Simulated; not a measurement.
# Response to strain in NaYS2

Take NaYS₂ (space group R-3m, No. 166; a = 3.984 Å, c = 20.045 Å (hexagonal axes); a model cell) as the base. Axes: x lies along a and z along c of the hexagonal cell.

Strains are applied to the cell and any free atomic positions relax; under biaxial strain the out-of-plane vector relaxes too.

Calculations: DFT with PBE, PAW potentials and a 420 eV plane-wave cutoff, no SOC.

Notes on the quantities. pressure: mean of the normal stresses, compression positive.

| change | gap character | pressure | smallest direct gap | shortest interatomic distance |
|---|---|---|---|---|
| base | indirect, Γ → F | 0.00 GPa | 3.11 eV | 2.753 Å |
| biaxial strain +3.03 %, plane normal [001], relaxed out of plane | indirect, Γ–S₀ (21 % along) → F | -2.16 GPa | 3.10 eV | 2.786 Å |
| isotropic strain −0.32 % | indirect, Γ → F | 0.46 GPa | 3.09 eV | 2.748 Å |
| uniaxial strain ε_yy = +0.99 % | indirect, Γ → Y₂ | -0.49 GPa | 3.10 eV | 2.756 Å |
| uniaxial strain ε_yy = +2.93 % | indirect, Γ → Y₂ | -1.39 GPa | 3.09 eV | 2.762 Å |
| uniaxial strain ε_zz = −1.99 % | indirect, Γ → F | 0.79 GPa | 3.10 eV | 2.746 Å |
| uniaxial strain ε_zz = −1.36 % | indirect, Γ → F | 0.53 GPa | 3.12 eV | 2.748 Å |
| tensor shear ε_yz = +2.25 % | indirect, Γ → Y₂ | 0.14 GPa | 3.08 eV | 2.735 Å |
| tensor shear ε_xy = +3.63 % | indirect, Γ → V | 0.17 GPa | 2.81 eV | 2.715 Å |
| tensor shear ε_yz = +3.60 % | indirect, Γ → Y₂ | 0.37 GPa | 3.05 eV | 2.723 Å |

Stability against distortions was not tested. Labels are those of the standard path for the cell's own space group.
